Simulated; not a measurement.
# TaS2, point defects

Consider a 12-atom supercell of TaS2 in the CdI2 type structure (space group P-3m1, No. 164; layered, stacked along the Cartesian z axis) at its relaxed geometry.

```
TaS2
1.0
    6.65875     0.00000     0.00000
   -3.32937     5.76665     0.00000
   -1.66469    -2.88332     5.78619
Ta S
4 8
Direct
  0.00000   0.00000   0.00000
  0.00000   0.50000   0.00000
  0.50000   0.00000   0.00000
  0.50000   0.50000   0.00000
  0.30012   0.46678   0.26690
  0.30012   0.96678   0.26690
  0.80012   0.46678   0.26690
  0.80012   0.96678   0.26690
  0.69988   0.53322   0.73310
  0.69988   0.03322   0.73310
  0.19988   0.53322   0.73310
  0.19988   0.03322   0.73310
```

One neutral defect a cell, atoms relaxed at fixed cell.

Computed with PBE-D3(BJ) (PAW; 420 eV plane waves; without spin-orbit coupling), earlier PAW set.

| variant | largest displacement of a host atom from its site in the perfect cell | pressure |
|---|---|---|
| perfect supercell | – | 0.0 GPa |
| Li interstitial (started 2.35 Å from the nearest host atom), symmetric start | 0.06 Å | 1.9 GPa |
| S on a Ta site (antisite) | 0.22 Å | 2.6 GPa |
| P on a S site | 0.04 Å | 0.1 GPa |
| S vacancy | 0.08 Å | -3.1 GPa |

The cell is small, so the values are those of an ordered compound at a high defect concentration; dilute-limit values will differ. Defects with a symmetric start kept the site's symmetry and may sit on a saddle; the others started slightly shaken. All final runs are without spin polarisation. An odd electron count without spin: LiTa4S8, TaS2, TaS3 and Ta4PS7.
